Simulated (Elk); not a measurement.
# Elk on ErAl₂Ge₂ (P-3m1, 5 atoms in the cell)

No slip was planted in this input, yet its SCF did not converge at the first settings. Method: DFT, LDA (PW92), all-electron FP-LAPW, Elk's shipped species files, default APW+lo basis.

Input as run:

```
tasks
  0

spinpol
  .true.

reducebf
  0.8

rmtscf
  0.97

nempty
  8

swidth
  0.00367493

maxscl
  100

scale
  7.978877122

avec
    1.0000000000    0.0000000032    0.0000000000
   -0.5000000028    0.8660254022    0.0000000000
    0.0000000000    0.0000000000    1.5551176841

sppath
  'species/'

atoms
  3
  'Er.in'
  1
  0.0000000000  0.0000000000  0.0000000000    0.0 0.0 -1.5
  'Al.in'
  2
  0.6666666667  0.3333333333  0.3540800000    0.0 0.0 0.0
  0.3333333333  0.6666666667  0.6459200000    0.0 0.0 0.0
  'Ge.in'
  2
  0.6666666667  0.3333333333  0.7433400000    0.0 0.0 0.0
  0.3333333333  0.6666666667  0.2566600000    0.0 0.0 0.0

ngridk
  5 5 3
```

Log, with long lists cut:

```
│ Self-consistent loop started │
│ Loop number : 1 │
 total energy                :     -17463.8897967
 total moment                :    7.090344194
│ Loop number : 2 │
 total energy                :     -17477.1584633
 total moment                :    7.138553237
RMS change in Kohn-Sham potential (target) :    2.092462559     (  0.1000000000E-05)
Absolute change in total energy (target)   :    13.26866652     (  0.1000000000E-03)
│ Loop number : 3 │
 total energy                :     -17990.1730285
 total moment                :   0.2568894027
RMS change in Kohn-Sham potential (target) :    1.385562320     (  0.1000000000E-05)
Absolute change in total energy (target)   :    516.3317319     (  0.1000000000E-03)
│ Loop number : 4 │
   [... lines left out ...]
Absolute change in total energy (target)   :    87.91535271     (  0.1000000000E-03)
│ Loop number : 98 │
 total energy                :     -17050.8980917
 total moment                :   0.5746243634E-03
RMS change in Kohn-Sham potential (target) :    5.021319145     (  0.1000000000E-05)
Absolute change in total energy (target)   :    915.8526214     (  0.1000000000E-03)
│ Loop number : 99 │
 total energy                :     -18153.9362929
 total moment                :  -0.1643538741E-02
RMS change in Kohn-Sham potential (target) :    2.431443253     (  0.1000000000E-05)
Absolute change in total energy (target)   :    874.0750458     (  0.1000000000E-03)
│ Loop number : 100 │
Reached self-consistent loops maximum

Energies :
 Fermi                       :     0.187573350548
 xc effective B-field        :    -0.141249164330E-11
 external B-field            :      0.00000000000
 total energy                :     -17998.7689089
 (external B-field energy excluded from total)

Density of states at Fermi energy :    76.08265171
 (states/Hartree/unit cell)

Estimated indirect band gap :   0.4502880472E-02
   [... lines left out ...]
Estimated direct band gap   :   0.5433695447E-02
   [... lines left out ...]
  species :    2 (Al)
   atom    1                 :    10.93142470     (  0.7015476622E-03)
   atom    2                 :    10.93142470     (  0.7015476622E-03)
  species :    3 (Ge)
   atom    1                 :    30.27917996     (  0.5236497723E-03)
   atom    2                 :    30.27917996     (  0.5236497723E-03)
 total in muffin-tins        :    151.0303127
 total calculated charge     :    157.9653802
 total charge                :    158.0000000
 error                       :   0.3461981291E-01

Moments :
 interstitial                :  -0.7504505851E-05
 muffin-tins
  species :    1 (Er)
   atom    1                 :  -0.2348170009E-05
  species :    2 (Al)
   atom    1                 :  -0.1471534890E-05
   atom    2                 :  -0.1471534890E-05
  species :    3 (Ge)
   atom    1                 :  -0.1117882160E-05
   atom    2                 :  -0.1117882160E-05
 total in muffin-tins        :  -0.7527004110E-05
 total moment                :  -0.1503150996E-04

│ Self-consistent loop stopped │
```

Q: Which changes of the SCF settings fix it?

A: One answer among several that fit: Convergence came with: autolinengy: default → true; dlefe: default → -0.05 Ha; mixsdb: default → 3; swidth: 0.00367493 Ha → 0.00734986 Ha. The first two agree within 1 meV/atom. The third ends lower because the energies listed are free energies, which include the smearing's entropy term, and its smearing is twice as wide.

| change | ending | iterations | energy (eV/atom) | net moment (μB/atom) |
|---|---|---|---|---|
| autolinengy: default → true; dlefe: default → -0.05 Ha | converged | 61 | -96697.2697 | 0.48 |
| rmtscf: 0.97 → 0.93 | not converged | 100 | – | – |
| mixsdb: default → 3 | converged | 76 | -96697.2692 | 0.48 |
| rmtscf: 0.97 → 0.88 | not converged | 100 | – | – |
| swidth: 0.00367493 Ha → 0.00734986 Ha | converged | 46 | -96697.3584 | 0.48 |

The starting cell comes from a database of computed structures (which also holds hypothetical and non-ambient phases and stackings), without a prior relaxation at this level. Spin-orbit coupling is off, and plain LDA without a U describes erbium's open 4f shell poorly, so the energies and moments serve only to compare these runs.
